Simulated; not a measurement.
Start of a relaxation of Ir-slab on TiB2(0001), Ti-ended-slab (a run towards one local minimum of the spacing) (layers strained to one cell):

```yaml
crystal:
  lattice:
    - [5.17572, 0.00000, 0.00000]
    - [-2.58786, 4.48231, 0.00000]
    - [0.00000, 0.00000, 33.78000]
  atoms:
    - { symbol: Ti, position: [0.00000, 0.00000, 0.26643] }
    - { symbol: Ti, position: [0.33333, 0.66667, 0.26643] }
    - { symbol: Ti, position: [0.66667, 0.33333, 0.26643] }
    - { symbol: Ti, position: [0.00000, 0.00000, 0.36146] }
    - { symbol: Ti, position: [0.33333, 0.66667, 0.36146] }
    - { symbol: Ti, position: [0.66667, 0.33333, 0.36146] }
    - { symbol: Ti, position: [0.00000, 0.00000, 0.45648] }
    - { symbol: Ti, position: [0.33333, 0.66667, 0.45648] }
    - { symbol: Ti, position: [0.66667, 0.33333, 0.45648] }
    - { symbol: B, position: [0.33333, 0.33333, 0.31394] }
    - { symbol: B, position: [0.66667, 0.00000, 0.31394] }
    - { symbol: B, position: [0.00000, 0.66667, 0.31394] }
    - { symbol: B, position: [0.33333, 0.00000, 0.31394] }
    - { symbol: B, position: [0.66667, 0.66667, 0.31394] }
    - { symbol: B, position: [0.00000, 0.33333, 0.31394] }
    - { symbol: B, position: [0.33333, 0.33333, 0.40897] }
    - { symbol: B, position: [0.66667, 0.00000, 0.40897] }
    - { symbol: B, position: [0.00000, 0.66667, 0.40897] }
    - { symbol: B, position: [0.33333, 0.00000, 0.40897] }
    - { symbol: B, position: [0.66667, 0.66667, 0.40897] }
    - { symbol: B, position: [0.00000, 0.33333, 0.40897] }
    - { symbol: Ir, position: [0.33333, 0.16667, 0.53668] }
    - { symbol: Ir, position: [0.33333, 0.66667, 0.53668] }
    - { symbol: Ir, position: [0.83333, 0.16667, 0.53668] }
    - { symbol: Ir, position: [0.83333, 0.66667, 0.53668] }
    - { symbol: Ir, position: [0.16667, 0.83333, 0.60231] }
    - { symbol: Ir, position: [0.16667, 0.33333, 0.60231] }
    - { symbol: Ir, position: [0.66667, 0.83333, 0.60231] }
    - { symbol: Ir, position: [0.66667, 0.33333, 0.60231] }
    - { symbol: Ir, position: [0.00000, 0.00000, 0.66794] }
    - { symbol: Ir, position: [0.00000, 0.50000, 0.66794] }
    - { symbol: Ir, position: [0.50000, 0.00000, 0.66794] }
    - { symbol: Ir, position: [0.50000, 0.50000, 0.66794] }
    - { symbol: Ir, position: [0.33333, 0.16667, 0.73357] }
    - { symbol: Ir, position: [0.33333, 0.66667, 0.73357] }
    - { symbol: Ir, position: [0.83333, 0.16667, 0.73357] }
    - { symbol: Ir, position: [0.83333, 0.66667, 0.73357] }
```

The numbers are results of PBE+D3(BJ) (plane waves to 420 eV, PAW), not measurements. Spin–orbit coupling is left out; the runs are not spin-polarised. Its k-point mesh 7×7×1, Fermi–Dirac width 0.05 eV. A dipole correction is on.

Held fixed: the whole cell; x and y of atoms 30, 31, 32, 33, 34, 35, 36, 37 are held; free forces relaxed under 0.02 eV/Å.

What does it relax into, and how much energy is released?

The energy falls by 2.069 eV, and the end has space group P3m1, which the start had and the run cannot lower; the largest move of an atom within the cell is 0.436 Å (Ir25).

```yaml
crystal:
  lattice:
    - [5.17572, 0.00000, 0.00000]
    - [-2.58786, 4.48231, 0.00000]
    - [0.00000, 0.00000, 33.78000]
  atoms:
    - { symbol: Ti, position: [0.00000, 0.00000, 0.27233] }
    - { symbol: Ti, position: [0.33333, 0.66667, 0.27233] }
    - { symbol: Ti, position: [0.66667, 0.33333, 0.27227] }
    - { symbol: Ti, position: [0.00000, 0.00000, 0.36560] }
    - { symbol: Ti, position: [0.33333, 0.66667, 0.36547] }
    - { symbol: Ti, position: [0.66667, 0.33333, 0.36561] }
    - { symbol: Ti, position: [0.00000, 0.00000, 0.45872] }
    - { symbol: Ti, position: [0.33333, 0.66667, 0.46089] }
    - { symbol: Ti, position: [0.66667, 0.33333, 0.45907] }
    - { symbol: B, position: [0.33333, 0.33335, 0.31787] }
    - { symbol: B, position: [0.66665, 0.99998, 0.31787] }
    - { symbol: B, position: [0.00002, 0.66667, 0.31787] }
    - { symbol: B, position: [0.33333, 0.99998, 0.31787] }
    - { symbol: B, position: [0.66665, 0.66667, 0.31787] }
    - { symbol: B, position: [0.00002, 0.33335, 0.31787] }
    - { symbol: B, position: [0.33347, 0.33415, 0.41310] }
    - { symbol: B, position: [0.66585, 0.99933, 0.41310] }
    - { symbol: B, position: [0.00067, 0.66653, 0.41310] }
    - { symbol: B, position: [0.33347, 0.99933, 0.41310] }
    - { symbol: B, position: [0.66585, 0.66653, 0.41310] }
    - { symbol: B, position: [0.00067, 0.33415, 0.41310] }
    - { symbol: Ir, position: [0.33160, 0.16580, 0.52376] }
    - { symbol: Ir, position: [0.33333, 0.66667, 0.53450] }
    - { symbol: Ir, position: [0.83420, 0.16580, 0.52376] }
    - { symbol: Ir, position: [0.83420, 0.66840, 0.52376] }
    - { symbol: Ir, position: [0.16540, 0.83460, 0.59759] }
    - { symbol: Ir, position: [0.16540, 0.33080, 0.59759] }
    - { symbol: Ir, position: [0.66920, 0.83460, 0.59759] }
    - { symbol: Ir, position: [0.66667, 0.33333, 0.59543] }
    - { symbol: Ir, position: [0.00000, 0.00000, 0.66513] }
    - { symbol: Ir, position: [0.00000, 0.50000, 0.66381] }
    - { symbol: Ir, position: [0.50000, 0.00000, 0.66381] }
    - { symbol: Ir, position: [0.50000, 0.50000, 0.66381] }
    - { symbol: Ir, position: [0.33333, 0.16667, 0.73121] }
    - { symbol: Ir, position: [0.33333, 0.66667, 0.73032] }
    - { symbol: Ir, position: [0.83333, 0.16667, 0.73121] }
    - { symbol: Ir, position: [0.83333, 0.66667, 0.73121] }
```
